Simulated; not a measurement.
## fcc Pt (1 1 1) on corundum (0 0 1), one O vacancy in the substrate at each interface (film strained to the substrate, started from cuts of the bulks and a machine-learned relaxation; slabs Al24O34 and Pt24, which can lie off the formulas)

A periodic stack without vacuum, fcc Pt (1 1 1) on corundum (0 0 1), one O vacancy in the substrate at each interface (film strained to the substrate, started from cuts of the bulks and a machine-learned relaxation; slabs Al24O34 and Pt24, which can lie off the formulas): substrate slab Al24O34, film Pt24, surface cells [[-1, 1], [-1, -1]] and [[-3, 3], [-1, -1]], film strained by -1.1 and -1.1 %, outermost planes Al/Al and Pt/Pt as cut, which need not be the usual terminations and can put a slab off its formula.

The start was prepared with a machine-learned potential, and the result is one local minimum, with the in-plane cell held and forces under 0.04 eV/Å; the film can end far from its bulk form.

These are PBE (plane waves to 420 eV, PAW) values and carry that method's errors. Spin–orbit coupling is left out; the runs are not spin-polarised; PBE gaps are too small against experiment. Its k-point mesh 3×6×1, Fermi–Dirac width 0.05 eV.

```
Quantity                                                                                   Result
--------------------------------------------------------------------------------  ---------------
interface area                                                                            40.1 Å²
period                                                                                    24.39 Å
heights between the nearest atoms of the two slabs at the two interfaces          2.06 and 2.06 Å
Al–Pt contacts across the interfaces within 1.22 times the sum of covalent radii   8, mean 2.62 Å
```

```
CELL_PARAMETERS angstrom
      8.32034    -0.00302    -0.38350
     -0.00267     4.80782    -0.09478
     -1.45731     0.52790    24.48096
ATOMIC_POSITIONS crystal
  Al 0.46714 0.42086 0.12978
  Al 0.95374 0.93439 0.13878
  Al 0.40660 0.80685 0.04119
  Al 0.78395 0.44522 0.05666
  Al 0.63654 0.94450 0.12206
  Al 0.13986 0.49243 0.12236
  Al 0.32665 0.93849 0.20664
  Al 0.82196 0.43027 0.20886
  O  0.60620 0.61744 0.08147
  O  0.46590 0.10335 0.08364
  O  0.96016 0.63372 0.08692
  O  0.49410 0.77548 0.17427
  O  0.99827 0.28362 0.17323
  O  0.79790 0.77925 0.17552
  O  0.29514 0.28422 0.17025
  O  0.64420 0.24531 0.17427
  O  0.14337 0.76819 0.17315
  O  0.80628 0.10911 0.08915
  O  0.29832 0.58172 0.08335
  Al 0.35397 0.93112 0.31783
  Al 0.85489 0.42900 0.31872
  Al 0.65911 0.92910 0.22924
  Al 0.16216 0.42776 0.22979
  Al 0.51577 0.43230 0.29750
  Al 0.01668 0.93022 0.29838
  Al 0.71156 0.93215 0.38698
  Al 0.20848 0.43356 0.38642
  O  0.49006 0.08632 0.26298
  O  0.99262 0.58360 0.26309
  O  0.33790 0.62489 0.26268
  O  0.83921 0.12427 0.26335
  O  0.37804 0.27775 0.35312
  O  0.88060 0.77497 0.35322
  O  0.68356 0.27600 0.35188
  O  0.18396 0.77597 0.35242
  O  0.53144 0.73704 0.35286
  O  0.03277 0.23641 0.35352
  O  0.18671 0.08535 0.26379
  O  0.68709 0.58527 0.26433
  Al 0.73422 0.91668 0.49416
  Al 0.23092 0.36893 0.49383
  Al 0.54872 0.43098 0.40736
  Al 0.04406 0.92279 0.40958
  Al 0.41699 0.92688 0.47746
  Al 0.90356 0.44019 0.48644
  Al 0.58690 0.41578 0.55955
  Al 0.96450 0.05396 0.57504
  O  0.87659 0.08575 0.44193
  O  0.37243 0.57770 0.44300
  O  0.72645 0.61594 0.44195
  O  0.22737 0.09308 0.44305
  O  0.76460 0.24371 0.53470
  O  0.56444 0.75208 0.52713
  O  0.07248 0.27931 0.53282
  O  0.41058 0.22755 0.52929
  O  0.90489 0.75776 0.53254
  O  0.57281 0.08197 0.44071
  O  0.07555 0.57700 0.44594
  Pt 0.97165 0.42049 0.66304
  Pt 0.63498 0.42293 0.65944
  Pt 0.80311 0.92034 0.66203
  Pt 0.30614 0.42371 0.66643
  Pt 0.47223 0.92404 0.66596
  Pt 0.13934 0.92091 0.66117
  Pt 0.00344 0.09028 0.75910
  Pt 0.67093 0.09485 0.76035
  Pt 0.83544 0.59135 0.75874
  Pt 0.33625 0.08800 0.76170
  Pt 0.50562 0.59001 0.76162
  Pt 0.16939 0.59208 0.76043
  Pt 0.03624 0.76686 0.85439
  Pt 0.70157 0.75997 0.85583
  Pt 0.86686 0.26483 0.85453
  Pt 0.36909 0.76461 0.85700
  Pt 0.53706 0.26335 0.85741
  Pt 0.20307 0.26294 0.85560
  Pt 0.06611 0.43158 0.94965
  Pt 0.73728 0.43263 0.95679
  Pt 0.90001 0.93127 0.95016
  Pt 0.40061 0.43477 0.95303
  Pt 0.56915 0.93492 0.95417
  Pt 0.23283 0.93448 0.95479
```
